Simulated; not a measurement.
For LiAlO₂ (R-3m, No. 166, 4 atoms in the cell; start mp-8001; the layered α phase), PBE-D3(BJ) (plane waves, PAW) gives:

| Quantity | Result |
|---|---|
| lattice constant a | 2.799 Å |
| c axis length | 14.100 Å |

What does r²SCAN-D4 (plane waves, PAW) give for the same quantities?


- lattice constant a: 2.790 Å (decreases by 0.3 %)
- lattice parameter c: 14.091 Å (decreases by 0.1 %)

Changes are worked out from the printed values.

Unless a cell is named, each level is at its own relaxed cell (PBE-D3(BJ) 7.97, r²SCAN-D4 7.92 Å³/atom).

Caveats: the relaxation could not lower the start's symmetry, so the cell can be a saddle point above a distorted one (PBE-D3(BJ), r²SCAN-D4). The program's density-functional and Hartree–Fock values are scalar-relativistic unless marked +SOC, with PAW data made under PBE.

A start named mp-… is a Materials Project structure, which need not be a measured phase.
